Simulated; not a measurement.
# By hand: formation energy of AlH3 (R-3c) from the elements

Subject: the formation energy of AlH3 (R-3c) from the elements. Reaction: Al (fcc) + 3/2 H2 (gas) → AlH3 (R-3c). Negative: the products are lower in energy. The value is per atom of the solid.

AlH3 (R-3c), 8 atoms in the primitive cell; this is a cell from a database of computed structures that this text hasn't matched to a measured one. Conventional cell: a = b = 4.490 Å, c = 11.843 Å, α = β = 90.00°, γ = 120.00°.

Setting: static, neutral cells (PAW) whose structures rest at the PBE level. The program runs with its default PAW set. Other levels take these structures. The lattices are those relaxed with PBE, so at other levels the solids can be strained, which adds to the spread. A dispersion term (D3(BJ), or D4 for r2SCAN) was computed beside these levels and is taken off wherever the name lacks it.

Total energies of the cells in eV, at zero smearing width. They compare only within one column; the weights balance every element.

| cell | atoms | weight | PBE | LDA |
|---|---|---|---|---|
| Al (fcc) | 1 | −2 | -537.50370 | -512.87146 |
| AlH3 (R-3c) | 8 | +1 | -1170.26179 | -1119.61450 |
| H2 (gas) | 2 | −3 | -31.74439 | -30.95270 |

PBE: − 2 × (-537.50370) + (-1170.26179) − 3 × (-31.74439) = -0.021 eV; dividing by 8 atoms gives 0.00 eV/atom.

LDA: − 2 × (-512.87146) + (-1119.61450) − 3 × (-30.95270) = -1.013 eV; dividing by 8 atoms gives -0.13 eV/atom.

What follows from the PBE value: A formula unit of AlH3 has 4 atoms, so it forms with -0.0027 × 4 = -0.011 eV, or about -1 kJ/mol at 96.485 kJ/mol per eV.
